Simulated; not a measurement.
Start of a relaxation of Ag-slab on Co-slab (a run towards one local minimum of the spacing) (layers strained to one cell; started ferromagnetic):

```
CELL_PARAMETERS angstrom
      4.89044     0.00000     0.00000
     -2.44522     4.23524     0.00000
      0.00000     0.00000    33.47300
ATOMIC_POSITIONS crystal
  Co 0.16667 0.33333 0.26887
  Co 0.16667 0.83333 0.26887
  Co 0.66667 0.33333 0.26887
  Co 0.66667 0.83333 0.26887
  Co 0.33333 0.16667 0.32847
  Co 0.33333 0.66667 0.32847
  Co 0.83333 0.16667 0.32847
  Co 0.83333 0.66667 0.32847
  Co 0.16667 0.33333 0.38807
  Co 0.16667 0.83333 0.38807
  Co 0.66667 0.33333 0.38807
  Co 0.66667 0.83333 0.38807
  Co 0.33333 0.16667 0.44767
  Co 0.33333 0.66667 0.44767
  Co 0.83333 0.16667 0.44767
  Co 0.83333 0.66667 0.44767
  Ag 0.00000 0.00000 0.52054
  Ag 0.33333 0.66667 0.52054
  Ag 0.66667 0.33333 0.52054
  Ag 0.66667 0.66667 0.59074
  Ag 0.00000 0.33333 0.59074
  Ag 0.33333 0.00000 0.59074
  Ag 0.66667 0.00000 0.66094
  Ag 0.00000 0.66667 0.66094
  Ag 0.33333 0.33333 0.66094
  Ag 0.00000 0.00000 0.73114
  Ag 0.33333 0.66667 0.73114
  Ag 0.66667 0.33333 0.73114
```
Starting moments (μB, in the order of the record's atoms Co Co Co Co Co Co Co Co Co Co Co Co Co Co Co Co Ag Ag Ag Ag Ag Ag Ag Ag Ag Ag Ag Ag): 1.7 1.7 1.7 1.7 1.7 1.7 1.7 1.7 1.7 1.7 1.7 1.7 1.7 1.7 1.7 1.7 0.0 0.0 0.0 0.0 0.0 0.0 0.0 0.0 0.0 0.0 0.0 0.0.

All values below come from PBE+D3(BJ) (plane waves to 420 eV, PAW). No spin–orbit coupling. Its k-point mesh 9×9×1, Fermi–Dirac width 0.05 eV. A dipole correction is on.

Held fixed: the whole cell; x and y of atoms 23, 24, 25, 26, 27, 28 are held; free forces relaxed under 0.012 eV/Å.

Task: What does it relax into, and how much energy is released?

Result: The energy falls by 0.201 eV, and the end has space group P3, which the start had and the run cannot lower; the largest move of an atom within the cell is 0.103 Å (Ag26).

```
CELL_PARAMETERS angstrom
      4.89044     0.00000     0.00000
     -2.44522     4.23524     0.00000
      0.00000     0.00000    33.47300
ATOMIC_POSITIONS crystal
  Co 0.16667 0.33334 0.26855
  Co 0.16667 0.83333 0.26855
  Co 0.66667 0.33333 0.26850
  Co 0.66666 0.83333 0.26855
  Co 0.33404 0.16701 0.32711
  Co 0.33333 0.66667 0.32728
  Co 0.83299 0.16703 0.32711
  Co 0.83297 0.66596 0.32711
  Co 0.16547 0.33096 0.38850
  Co 0.16549 0.83453 0.38850
  Co 0.66667 0.33333 0.38914
  Co 0.66904 0.83451 0.38850
  Co 0.33234 0.16610 0.44809
  Co 0.33333 0.66667 0.44471
  Co 0.83390 0.16625 0.44809
  Co 0.83375 0.66766 0.44809
  Ag 0.00000 0.00000 0.51807
  Ag 0.33333 0.66667 0.52016
  Ag 0.66667 0.33333 0.51795
  Ag 0.66784 0.66658 0.59051
  Ag 0.99874 0.33216 0.59051
  Ag 0.33342 0.00126 0.59051
  Ag 0.66667 0.00000 0.66191
  Ag 0.00000 0.66667 0.66191
  Ag 0.33333 0.33333 0.66191
  Ag 0.00000 0.00000 0.73422
  Ag 0.33333 0.66667 0.73421
  Ag 0.66667 0.33333 0.73421
```
Starting moments (μB, in the order of the record's atoms Co Co Co Co Co Co Co Co Co Co Co Co Co Co Co Co Ag Ag Ag Ag Ag Ag Ag Ag Ag Ag Ag Ag): 1.7 1.7 1.7 1.7 1.7 1.7 1.7 1.7 1.7 1.7 1.7 1.7 1.7 1.7 1.7 1.7 0.0 0.0 0.0 0.0 0.0 0.0 0.0 0.0 0.0 0.0 0.0 0.0.
